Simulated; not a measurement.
## InP: carrier doping

Base system: InP in the wurtzite structure (space group P6_3mc, No. 186; a = 4.207 Å, c = 6.903 Å; a model cell, its experimental status unchecked).

Carriers are added at fixed cell with a uniform background; the Fermi–Dirac width is that of 300 K.

The values are results of plane-wave PAW DFT at the PBE level (unnamed code 420 eV), without spin-orbit coupling, earlier PAW set, not measurements.

Notes on the quantities. Fermi level from band edge: Fermi level relative to the doped band's edge (positive inside the band; to 0.05 eV).

| hole density (10^21 cm⁻³) | Fermi level from band edge (eV) |
|---|---|
| 1 | 0.25 |
| 2 | 0.40 |
| 5 | ? |
| 7 | 0.75 |

Task: Fit E_F = C n^s, fitted as a line in log–log form (a parabolic band gives s = 2/3) to the rows shown and predict the withheld row.

Result: Least squares on the printed values gives C = 0.26 eV, s = 0.56 (largest residual 0.02 eV); this predicts 0.63 eV, and the run gives 0.65 eV, in agreement.

Carriers are added with a uniform compensating background; total energy and stress of such cells depend on the potential's zero and are not compared; many-body gap narrowing is missing at this level. Whether these cells are dynamically stable was not tested. This is not the structure that InP has at room temperature and ambient pressure.
